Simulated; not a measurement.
The parent structure is ZnSe in the zinc blende structure (space group F-43m, No. 216; a = 5.6655 Å).

The other end (x = 1) is ZnW in the zinc blende structure (space group F-43m, No. 216; a hypothetical phase, not in the database extracts checked): 21.19 Å³/atom, gap zero; this end may not be an ambient phase.

The values are results of r2SCAN, spin-orbit coupling left out, not measurements.

Before the change:

Magnetic state: not spin-polarised

One thing is altered: W replaces 50.0 % of the Se, ordered in a cell of 8 atoms (starting symmetry I-42d) and fully relaxed.

Tabulated Pauling electronegativity and covalent radius: Se 2.55, 1.20 Å; W 2.36, 1.62 Å.

Starting cell:

```yaml
crystal:
  lattice:
    - [0.00000, -5.60053, 0.00000]
    - [0.00000, 0.00000, -5.60053]
    - [5.60053, 2.80026, 2.80026]
  atoms:
    - { symbol: W, position: [0.62500, 0.62500, 0.75000] }
    - { symbol: Se, position: [0.12500, 0.12500, 0.75000] }
    - { symbol: W, position: [0.37500, 0.87500, 0.25000] }
    - { symbol: Se, position: [0.87500, 0.37500, 0.25000] }
    - { symbol: Zn, position: [0.00000, 0.00000, 0.00000] }
    - { symbol: Zn, position: [0.50000, 0.50000, 0.00000] }
    - { symbol: Zn, position: [0.75000, 0.25000, 0.50000] }
    - { symbol: Zn, position: [0.25000, 0.75000, 0.50000] }
```

Question: Predict the new deviation of the volume from the linear and magnetic state.

Answer: The deviation of the volume from the linear (Vegard-type) interpolation is -20.8 %; the magnetic state becomes ferromagnetic (base: not spin-polarised).

The magnetic state is the one reached from the starting moments; the real material's order can differ, and small cells can't hold many antiferromagnetic ones. Each cell is one ordered arrangement of few atoms, which overstates ordering effects compared with a random alloy. Stability against distortions was not tested. Spin-polarised in the final run: Zn2WSe; the other runs are not. Under x(W) = 0.5, 8 atoms, I-42d the cell changed shape so far that it is another structure.
